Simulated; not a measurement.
H on several surfaces, at the site that PBE finds strongest, against ½ H2(g): adsorption energy (eV) by functional, in the program (plane waves, PAW). All structures are PBE's; the other columns are single points with references at the same level. No spin-orbit coupling, Hubbard U or dispersion.

Host crystal: hexagonal WC, a metal or without a clear band gap (PBE).

| system | PBE | RPBE | r2SCAN |
|---|---|---|---|
| hexagonal WC (0001) (cut with W on top), started at bridge W-W, 30 Å² an adsorbate | -0.89 | -0.74 | -0.99 |
| fcc Cu (111), hollow Cu-Cu-Cu over Cu at depth 4.1 Å, 23 Å² an adsorbate | -0.14 | 0.01 | -0.23 |
| fcc Rh (111), hollow Rh-Rh-Rh over Rh at depth 4.4 Å, 25 Å² an adsorbate | -0.55 | -0.38 | -0.61 |
| fcc Al (111), top Al, 28 Å² an adsorbate | 0.21 | 0.27 | 0.21 |
| graphene basal plane, top C (this atom is pulled out of the sheet), 47 Å² an adsorbate | 1.47 | 1.56 | 1.39 |
| fcc Ag (111), hollow Ag-Ag-Ag (relaxed there from a bridge start), 30 Å² an adsorbate | 0.25 | 0.41 | 0.21 |

The rows are a random draw from the class, without slabs that broke up and higher cuts of a face. Mean shift from PBE over these rows: RPBE 0.13 eV (from 0.06 to 0.17, 6 rows); r2SCAN -0.06 eV (from -0.10 to 0.00, 6 rows).

The program is a first-principles code.
